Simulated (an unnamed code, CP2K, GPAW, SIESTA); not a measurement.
**a sheet of SnSe2 (3 atoms in the cell) computed with different codes at matched settings**

Band-structure calculation.

```yaml
crystal:
  lattice:
    - [3.81246, 0.00000, 0.00000]
    - [-1.90623, 3.30169, 0.00000]
    - [0.00000, 0.00000, 17.09974]
  atoms:
    - { symbol: Sn, position: [0.99910, 0.98688, 0.50141] }
    - { symbol: Se, position: [0.33572, 0.67534, 0.58580] }
    - { symbol: Se, position: [0.66518, 0.33778, 0.41279] }
```

Shared settings, as the unnamed code writes them: kpoints.mp_grid.grid = 5 5 1; scf.occupations.method = gaussian; scf.occupations.width = 0.0073 Ry. Potentials and cutoffs stand in the table.

```json
[
 {"code": "unnamed code", "model": "PBE, default PAW files", "gap along the path (eV)": "1.07", "smallest direct gap (eV)": "1.33", "cutoff": "default"},
 {"code": "CP2K", "model": "PBE, GPW, DZVP-MOLOPT-SR-GTH basis, GTH-PBE potentials (GTH_POTENTIALS)", "gap along the path (eV)": "1.06", "smallest direct gap (eV)": "1.36", "cutoff": "grid 400 Ry"},
 {"code": "GPAW", "model": "PBE, GPAW PAW datasets PBE (gpaw-data 1.0.1)", "gap along the path (eV)": "1.07", "smallest direct gap (eV)": "1.34", "cutoff": "550 eV"},
 {"code": "SIESTA", "model": "GGA PBE, numerical atomic orbitals DZP, PseudoDojo PBE standard norm-conserving potentials (rewritten from UPF to PSML)", "gap along the path (eV)": "1.14", "smallest direct gap (eV)": "1.42", "cutoff": "grid 350 Ry"}
]
```

The spread over the programs that give each value: gap along the path within 0.08 eV; smallest direct gap within 0.09 eV.

CP2K and SIESTA use small atom-centred bases, whose incompleteness enters pressures, forces and empty levels differently from a plane-wave cutoff.

The starting cell was generated: these elements placed on a structure prototype, without a prior relaxation; it need not be a known phase or ordering of this composition. Its atoms were displaced at random.

Left out of this page: Quantum ESPRESSO (not drawn, or without a comparable value); ABINIT (with a known weakness of the program).

Keys are those of the unnamed code.
